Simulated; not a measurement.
Cell and atoms of amorphous Hf$_{18}$O$_{36}$C: The frame is taken from the quench, at a set temperature of 300 K (mean kinetic temperature of the stretch 335 K), run with the CHGNet potential and a short-range wall. O atoms were pushed apart under 1.9 Å during the dynamics, to hinder bonds among them. The volume is set by the preparation, not predicted. It is a model cell: composition and starting density were chosen by hand, and all elements were melted together. Levels lie close to the Fermi energy in this frame, and no moments were tried. The stretch lasted under a few ps.

```yaml
crystal:
  lattice:
    - [8.91286, 0.00000, 0.00000]
    - [0.00000, 8.91286, 0.00000]
    - [0.00000, 0.00000, 8.91286]
  atoms:
    - { symbol: Hf, position: [0.35113, 0.83676, 0.28307] }
    - { symbol: Hf, position: [0.63654, 0.34505, 0.77526] }
    - { symbol: Hf, position: [0.11415, 0.48121, 0.85917] }
    - { symbol: Hf, position: [0.99988, 0.33548, 0.51251] }
    - { symbol: Hf, position: [0.63794, 0.93756, 0.55228] }
    - { symbol: Hf, position: [0.45269, 0.26471, 0.44875] }
    - { symbol: Hf, position: [0.67843, 0.54511, 0.45273] }
    - { symbol: Hf, position: [0.98055, 0.75418, 0.63823] }
    - { symbol: Hf, position: [0.99621, 0.02075, 0.29546] }
    - { symbol: Hf, position: [0.62887, 0.05100, 0.18089] }
    - { symbol: Hf, position: [0.16801, 0.05722, 0.61090] }
    - { symbol: Hf, position: [0.47186, 0.44976, 0.11573] }
    - { symbol: Hf, position: [0.48281, 0.76562, 0.91653] }
    - { symbol: Hf, position: [0.32280, 0.15562, 0.00397] }
    - { symbol: Hf, position: [0.32764, 0.61825, 0.57532] }
    - { symbol: Hf, position: [0.85523, 0.33406, 0.17882] }
    - { symbol: Hf, position: [0.80992, 0.65392, 0.01469] }
    - { symbol: Hf, position: [0.97123, 0.11447, 0.90564] }
    - { symbol: O, position: [0.60754, 0.55652, 0.90114] }
    - { symbol: O, position: [0.51473, 0.84522, 0.70678] }
    - { symbol: O, position: [0.78198, 0.73967, 0.53991] }
    - { symbol: O, position: [0.20144, 0.82825, 0.59777] }
    - { symbol: O, position: [0.99530, 0.95272, 0.75393] }
    - { symbol: O, position: [0.12515, 0.07615, 0.06814] }
    - { symbol: O, position: [0.67864, 0.84140, 0.02234] }
    - { symbol: O, position: [0.47435, 0.46974, 0.34803] }
    - { symbol: O, position: [0.07471, 0.27733, 0.76027] }
    - { symbol: O, position: [0.40454, 0.24394, 0.22002] }
    - { symbol: O, position: [0.40569, 0.66731, 0.11191] }
    - { symbol: O, position: [0.30953, 0.64169, 0.81058] }
    - { symbol: O, position: [0.94849, 0.65803, 0.82595] }
    - { symbol: O, position: [0.16051, 0.69368, 0.30617] }
    - { symbol: O, position: [0.50810, 0.46456, 0.61737] }
    - { symbol: O, position: [0.85068, 0.09849, 0.11112] }
    - { symbol: O, position: [0.69472, 0.53251, 0.17324] }
    - { symbol: O, position: [0.97269, 0.48094, 0.04160] }
    - { symbol: O, position: [0.81372, 0.27931, 0.89701] }
    - { symbol: O, position: [0.20961, 0.00271, 0.37496] }
    - { symbol: O, position: [0.80568, 0.41043, 0.62228] }
    - { symbol: O, position: [0.02721, 0.25707, 0.29152] }
    - { symbol: O, position: [0.28763, 0.08237, 0.80228] }
    - { symbol: O, position: [0.11565, 0.53855, 0.62046] }
    - { symbol: O, position: [0.77706, 0.94756, 0.34224] }
    - { symbol: O, position: [0.99664, 0.77421, 0.13059] }
    - { symbol: O, position: [0.60211, 0.15279, 0.61167] }
    - { symbol: O, position: [0.49178, 0.73003, 0.44690] }
    - { symbol: O, position: [0.26680, 0.38112, 0.98450] }
    - { symbol: O, position: [0.96369, 0.11355, 0.51788] }
    - { symbol: O, position: [0.49626, 0.00974, 0.38072] }
    - { symbol: O, position: [0.24241, 0.27922, 0.51720] }
    - { symbol: O, position: [0.87985, 0.47768, 0.36089] }
    - { symbol: O, position: [0.42796, 0.95541, 0.08894] }
    - { symbol: O, position: [0.67655, 0.23861, 0.30815] }
    - { symbol: O, position: [0.53274, 0.26504, 0.96897] }
    - { symbol: C, position: [0.05275, 0.79552, 0.26001] }
```

The numbers are results of PBE, scalar-relativistic without spin-orbit coupling (plane waves to 420 eV, PAW), not measurements. Sampling: the zone centre alone; Fermi-Dirac width 0.02 eV; no spin polarisation. One k-point is coarse where levels lie close to the Fermi energy, as here: forces can move by some tenths of an eV/Å on a denser mesh.

Problem. What static pressure (without the ions' kinetic part) does the frame have on this sampling and cutoff?

Solution. 1.44 GPa

Problem. Give the DFT forces beside those of the CHGNet potential, and the mean absolute difference of the components.

Solution. 
```
atom     Fx     Fy     Fz  Fx CHGNet  Fy CHGNet  Fz CHGNet
----  -----  -----  -----  ---------  ---------  ---------
Hf1   -1.35   0.74   0.31       0.32       0.20       0.41
Hf2    1.21  -0.49   0.07       1.03      -0.60       0.36
Hf3    0.44   0.39   0.17       0.50       0.06       0.15
Hf4   -0.12   1.78  -0.69       0.00       1.69      -0.04
Hf5   -0.34  -0.30  -2.72      -0.28      -0.06      -1.79
Hf6    0.68  -1.60  -1.91       0.71      -1.28      -1.51
Hf7    1.10   0.23  -0.85       0.95      -0.09      -0.52
Hf8    1.92   0.00  -1.27       1.41      -0.10      -0.39
Hf9   -1.26   0.98  -0.56      -1.25       0.82      -0.80
Hf10   1.58  -0.45   2.05       1.28      -0.27       1.58
Hf11   1.33  -0.81  -0.42       1.20      -0.32       0.28
Hf12   0.08  -0.25   0.40       0.23      -0.52       0.08
Hf13  -0.42   0.02  -0.43      -0.37      -0.21      -0.55
Hf14  -0.23   0.11   0.53       0.33       0.54       0.37
Hf15  -0.10   1.75   1.97       0.26       1.30       1.96
Hf16  -0.59   0.99   0.14      -0.67       0.97      -0.26
Hf17   0.78   0.80   0.59       0.18       0.08       0.52
Hf18   0.09   0.28  -0.20      -0.07       0.79       0.09
O19    0.33   0.31  -0.10       0.46       0.53      -0.03
O20    0.21  -0.12   1.21       0.23      -0.28       1.09
O21   -0.73  -0.52   0.45      -0.37      -0.72       0.40
O22    0.36  -1.53  -0.13      -0.17      -0.93      -0.47
O23   -0.95  -0.06   0.38      -0.37       0.07       0.14
O24   -0.76   0.03  -0.09      -0.88      -0.28       0.24
O25    0.58  -0.03  -0.27       0.51      -0.10      -0.01
O26   -0.14   0.47   0.51       0.16       0.67       0.77
O27   -0.74  -0.30   0.39      -0.61      -0.32       0.01
O28   -0.49  -0.68  -0.68      -0.48      -0.74      -0.58
O29   -0.55   0.15   0.54      -0.55       0.46       0.75
O30   -0.32  -0.90  -0.41      -0.22      -0.63      -0.57
O31   -0.44  -0.30   1.44      -0.56      -0.12       0.86
O32    0.92  -0.27   0.36      -0.33       0.90      -0.10
O33   -0.31  -0.30  -0.16      -0.25      -0.07      -0.53
O34   -0.67   0.30  -0.66      -0.30      -0.03      -0.23
O35   -0.24  -0.52  -0.01      -0.13      -0.29      -0.03
O36    0.00  -0.48  -0.11      -0.17      -0.08       0.05
O37   -0.09  -0.39   0.24       0.20      -0.45       0.20
O38    1.30   0.07   0.64       0.51      -0.14       0.13
O39   -1.16   0.46  -0.13      -1.10       0.54      -0.39
O40    0.46   0.83   0.03       0.27      -0.04      -0.12
O41    0.43  -0.36  -0.58      -0.08      -0.38      -0.75
O42   -0.91  -0.20  -0.97      -0.80       0.07      -0.93
O43   -1.38   0.37  -0.27      -0.48       0.34      -0.44
O44   -2.51  -1.18  -1.94      -1.05      -0.48      -1.18
O45   -0.38   1.68   1.26      -0.32       1.34       0.89
O46   -0.50   0.17  -0.79      -0.42       0.22      -0.80
O47    0.68   0.40   0.51       0.55       0.20       0.58
O48   -0.05  -0.15   0.55       0.13      -0.50       0.35
O49    0.03  -0.02  -0.13      -0.21      -0.07      -0.36
O50   -0.13  -0.44   0.48      -0.04      -0.58       0.28
O51    0.27   0.19   1.24       0.04       0.17       1.05
O52   -0.26   0.07  -0.47      -0.30      -0.04       0.03
O53    0.47   0.97  -0.77       0.20       0.61      -0.70
O54    0.55  -0.45  -0.24       0.24      -0.27      -0.23
C55    2.33  -1.45   1.49       0.89      -1.57       0.74
```
(forces in eV/Å)
Mean absolute difference 0.287 eV/Å against an r.m.s. DFT component of 0.82 eV/Å.
